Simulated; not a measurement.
Results of PBE0 (PAW) for cotunnite ZrO2 (model structure).

Numerical settings: plane-wave cutoff 500 eV, 6×4×4 k mesh (along the axes of the cell as run), gaussian smearing 0.02 eV, scalar-relativistic PAW data made under PBE.

Cell (relaxed with r²SCAN):

```yaml
crystal:
  lattice:
    - [3.34941, 0.00000, 0.00000]
    - [0.00000, 5.57709, 0.00000]
    - [0.00000, 0.00000, 6.49731]
  atoms:
    - { symbol: Zr, position: [0.25000, 0.24781, 0.10866] }
    - { symbol: Zr, position: [0.75000, 0.25219, 0.60866] }
    - { symbol: Zr, position: [0.75000, 0.75219, 0.89134] }
    - { symbol: Zr, position: [0.25000, 0.74781, 0.39134] }
    - { symbol: O, position: [0.25000, 0.36059, 0.42434] }
    - { symbol: O, position: [0.75000, 0.13941, 0.92434] }
    - { symbol: O, position: [0.75000, 0.63941, 0.57566] }
    - { symbol: O, position: [0.25000, 0.86059, 0.07566] }
    - { symbol: O, position: [0.75000, 0.02344, 0.33988] }
    - { symbol: O, position: [0.25000, 0.47656, 0.83988] }
    - { symbol: O, position: [0.25000, 0.97656, 0.66012] }
    - { symbol: O, position: [0.75000, 0.52344, 0.16012] }
```

What does this level give for the band gap?


- band gap: 5.19 eV (on the SCF k mesh)

Note: the relaxation could raise the start's symmetry but not lower it, so the cell can be a saddle point; cell and atoms aren't relaxed at this level (largest force component 0.11 eV/Å, pressure -3.3 GPa).

Spin–orbit coupling is not included.

It cost about 7 core-minutes (a rough figure) of CPU time.

A model structure was made by putting elements into a prototype or built by hand; it is no filed structure, need not be a known phase, and can be a saddle point held by its symmetry.
